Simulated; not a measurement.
Take Ti in the hcp (Mg type) structure (space group P6_3/mmc, No. 194; a = 2.940 Å, c = 4.654 Å; relaxed with 0.1 eV smearing) as the base. Axes: x lies along a and z along c of the hexagonal cell.

Method: PBE (PAW, without spin-orbit coupling).

Strains are applied to the cell and any free atomic positions relax.

One change was made to it. Results:

```tsv
quantity	base	after
shortest interatomic distance	288.0 pm	286.1 pm
energy relative to the base (free energy F)	0 meV/atom	+1.0 meV/atom
```

**Question.** Which change produced these results?
A) uniaxial strain ε_zz = +3.00 %
B) uniaxial strain ε_zz = −0.50 %
C) uniaxial strain ε_zz = −1.00 %
D) uniaxial strain ε_zz = −3.00 %
E) uniaxial strain ε_zz = +2.00 %

**Answer.** C, uniaxial strain ε_zz = −1.00 %. For comparison, the shortest interatomic distance in the other runs: uniaxial strain ε_zz = +3.00 % gives 293.7 pm; uniaxial strain ε_zz = +2.00 % gives 291.8 pm; uniaxial strain ε_zz = −3.00 % gives 282.4 pm; uniaxial strain ε_zz = −0.50 % gives 287.1 pm.

No phonon test of stability was made. The final runs are not spin-polarised.
